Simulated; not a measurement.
Consider TiN in the rock salt structure (space group Fm-3m, No. 225; a = 4.247 Å; relaxed with 0.1 eV smearing). Axes: x, y, z lie along the cube axes.

(Cell as relaxed with PBE.)

Levels (PAW, earlier PAW set): PBE (420 eV, scalar-relativistic without spin-orbit coupling); PBEsol (420 eV, spin-orbit coupling left out).

Each level relaxes its own structure.

```json
[
 {"base": "volume per atom", "PBE": "9.58 Å³", "PBEsol": "9.29 Å³"},
 {"base": "lattice parameter a", "PBE": "4.247 Å", "PBEsol": "4.204 Å"},
 {"base": "band gap", "PBE": "zero", "PBEsol": "zero"}
]
```

It is then changed as follows: compressive biaxial strain of 2.42 % in the plane normal to [001], as in epitaxy on a mismatched substrate; the out-of-plane cell vector and the atoms relax.

```tsv
quantity	PBE	PBEsol
energy relative to the base (free energy F)	+25 meV/atom	(withheld)
mean in-plane stress (compression positive)	+18.4 GPa	(withheld)
shortest interatomic distance	2.072 Å	(withheld)
```

What does PBEsol give?


- energy relative to the base (free energy F), PBEsol: +27 meV/atom
- mean in-plane stress (compression positive), PBEsol: +20.4 GPa
- shortest interatomic distance, PBEsol: 2.051 Å

PBE's energy relative to the base lies 1.9 meV/atom below PBEsol's; PBE's in-plane stress lies 2.0 GPa below PBEsol's; PBE's shortest interatomic distance lies 0.021 Å above PBEsol's (1.0 %). Neither level is exact; PBEsol is the comparison here, not a measurement.

No phonon test of stability was made. All final runs are without spin polarisation. An odd electron count without spin: TiN.
